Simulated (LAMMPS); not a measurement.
System: a symmetric tilt boundary about [001] in Al (fcc), boundary plane (320) of one grain on (3-20) of the other.

Computed with classical force field (static), pair style meam, file AlSiMgCuFe.meam; code LAMMPS.

boundary energy (lowest found): 0.514 J/m²
excess volume: 0.28 Å
Σ: 13
rotation about the axis: 67.38 °
disorientation (full cubic symmetry): 22.62 °
largest excess energy of an atom: 0.15 eV
lattice constant at 0 K: 4.050 Å
cost: about 3 core-minutes (a rough figure)

Potential: file AlSiMgCuFe.meam of the LAMMPS distribution; its header cites Jelinek, Groh, Horstemeyer, Houze, Kim, Wagner, Moitra and Baskes, Phys Rev B, 85, 245102 (2012).
